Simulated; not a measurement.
Cell and atoms of molten Ga28O42: The frame is taken from the liquid, at a set temperature of 2400 K (mean kinetic temperature of the stretch 2639 K), run with the CHGNet potential and a short-range wall. O atoms were pushed apart under 1.9 Å during the dynamics, to hinder bonds among them. The volume is set by the preparation, not predicted. It is a model cell: composition and starting density were chosen by hand, and all elements were melted together. Levels lie close to the Fermi energy in this frame, and no moments were tried. The stretch lasted under a few ps.

```
CELL_PARAMETERS angstrom
      9.74893     0.00000     0.00000
      0.00000     9.74893     0.00000
      0.00000     0.00000     9.74893
ATOMIC_POSITIONS crystal
  Ga 0.07959 0.11186 0.66249
  Ga 0.61671 0.56822 0.83391
  Ga 0.82641 0.31200 0.14900
  Ga 0.13906 0.18095 0.06145
  Ga 0.56719 0.76904 0.21469
  Ga 0.31645 0.95485 0.16887
  Ga 0.86871 0.33536 0.78246
  Ga 0.34769 0.62775 0.03358
  Ga 0.89943 0.60967 0.60976
  Ga 0.08786 0.48132 0.98664
  Ga 0.41090 0.55841 0.33624
  Ga 0.13811 0.77056 0.52896
  Ga 0.26585 0.62202 0.75045
  Ga 0.52653 0.17129 0.98446
  Ga 0.78544 0.91192 0.48882
  Ga 0.54428 0.24550 0.28973
  Ga 0.07978 0.84279 0.93977
  Ga 0.76983 0.33846 0.47873
  Ga 0.82025 0.94184 0.13801
  Ga 0.55451 0.79888 0.57167
  Ga 0.71073 0.09348 0.74630
  Ga 0.15716 0.41404 0.56829
  Ga 0.58636 0.86090 0.90837
  Ga 0.35815 0.30318 0.76955
  Ga 0.29932 0.99440 0.80067
  Ga 0.03040 0.57417 0.34119
  Ga 0.83689 0.62949 0.09339
  Ga 0.17316 0.05111 0.38096
  O  0.26190 0.85712 0.93755
  O  0.48981 0.58257 0.16680
  O  0.05613 0.70419 0.66695
  O  0.64566 0.97434 0.57338
  O  0.43075 0.37624 0.33562
  O  0.11274 0.23190 0.50469
  O  0.51709 0.80512 0.74454
  O  0.84647 0.00324 0.33331
  O  0.63490 0.19416 0.14715
  O  0.32640 0.75059 0.62317
  O  0.09505 0.96055 0.54107
  O  0.90967 0.14446 0.08050
  O  0.89688 0.44245 0.96066
  O  0.80331 0.19412 0.87181
  O  0.60772 0.22920 0.45680
  O  0.20844 0.54772 0.41063
  O  0.12939 0.01529 0.19551
  O  0.77822 0.51890 0.74074
  O  0.43415 0.59753 0.85051
  O  0.17966 0.62308 0.94188
  O  0.97506 0.46015 0.50964
  O  0.36522 0.77912 0.16757
  O  0.52504 0.04401 0.84247
  O  0.01726 0.74407 0.38203
  O  0.73254 0.71274 0.52898
  O  0.31351 0.45923 0.68461
  O  0.84057 0.38773 0.29581
  O  0.05692 0.34055 0.73276
  O  0.84040 0.20902 0.62525
  O  0.00529 0.54686 0.16435
  O  0.47226 0.77426 0.41676
  O  0.52646 0.33431 0.84496
  O  0.10536 0.05153 0.85901
  O  0.31463 0.13187 0.68033
  O  0.57971 0.92538 0.09259
  O  0.66113 0.61324 0.00707
  O  0.35004 0.12814 0.06670
  O  0.78258 0.91888 0.86009
  O  0.94627 0.79231 0.05679
  O  0.77740 0.76424 0.21238
  O  0.24983 0.34109 0.97344
  O  0.34234 0.98080 0.35568
```

Computed with PBE, scalar-relativistic without spin-orbit coupling (plane waves to 420 eV, PAW). Sampling: the zone centre alone; Fermi-Dirac width 0.1 eV; no spin polarisation. One k-point is coarse where levels lie close to the Fermi energy, as here: forces can move by some tenths of an eV/Å on a denser mesh.

Q: What static pressure (without the ions' kinetic part) does the frame have on this sampling and cutoff?

A: 13.1 kbar

Q: List the forces that the calculation returns.

A: 
```tsv
atom	Fx	Fy	Fz
Ga1	0.19	2.49	-0.23
Ga2	0.30	-1.34	-0.01
Ga3	0.02	-4.73	-6.50
Ga4	0.44	-1.30	-1.01
Ga5	-0.10	-0.07	0.52
Ga6	0.49	1.34	-0.50
Ga7	1.49	1.91	-0.11
Ga8	2.71	1.25	0.56
Ga9	-2.32	0.93	0.19
Ga10	-2.34	-4.70	1.00
Ga11	-1.79	0.50	1.29
Ga12	3.55	2.06	-3.29
Ga13	0.93	2.62	0.27
Ga14	-0.23	1.06	0.18
Ga15	2.97	-1.10	-3.81
Ga16	-1.51	0.40	1.19
Ga17	-1.46	0.92	0.07
Ga18	0.73	-2.60	-0.50
Ga19	0.79	0.77	0.77
Ga20	0.46	0.07	0.35
Ga21	-0.18	-2.65	-0.51
Ga22	-0.43	-1.82	-0.87
Ga23	2.69	1.48	-0.28
Ga24	0.05	-1.13	1.39
Ga25	1.03	-0.99	1.61
Ga26	0.50	-2.54	0.13
Ga27	0.04	-0.10	-1.23
Ga28	-0.91	1.43	1.93
O29	1.73	0.92	-1.30
O30	0.08	-1.04	0.26
O31	-2.11	-2.55	4.67
O32	-1.18	1.88	2.06
O33	-1.42	0.51	0.25
O34	1.11	-1.71	-1.24
O35	0.65	-0.71	3.12
O36	-0.45	-0.32	-0.12
O37	1.21	0.52	-2.54
O38	-3.47	0.21	-0.44
O39	-0.23	0.60	0.13
O40	1.06	0.89	0.99
O41	0.60	-0.39	1.26
O42	-1.74	-0.53	1.55
O43	2.40	0.78	1.81
O44	1.66	-0.61	0.67
O45	-0.29	1.31	-1.31
O46	-0.02	-0.55	-1.36
O47	-1.34	0.30	2.54
O48	0.85	2.25	-1.73
O49	-2.08	1.87	-0.77
O50	-1.06	-0.98	-1.12
O51	-0.08	0.50	0.21
O52	-0.21	2.69	1.57
O53	2.16	0.37	0.37
O54	-1.45	-1.56	-2.88
O55	-0.74	2.46	5.71
O56	0.45	0.23	1.13
O57	-0.93	0.38	-1.21
O58	0.35	-0.60	-1.69
O59	0.39	-2.74	-4.37
O60	0.42	-1.13	1.04
O61	-0.11	-0.48	-0.72
O62	-0.64	1.26	0.27
O63	0.79	-0.68	-0.06
O64	1.76	0.95	-0.33
O65	-0.09	-1.19	0.35
O66	-1.62	0.21	-0.16
O67	1.28	1.26	-1.67
O68	-3.24	-0.65	1.66
O69	-2.84	0.64	0.52
O70	0.26	1.30	0.30
```
(forces in eV/Å)
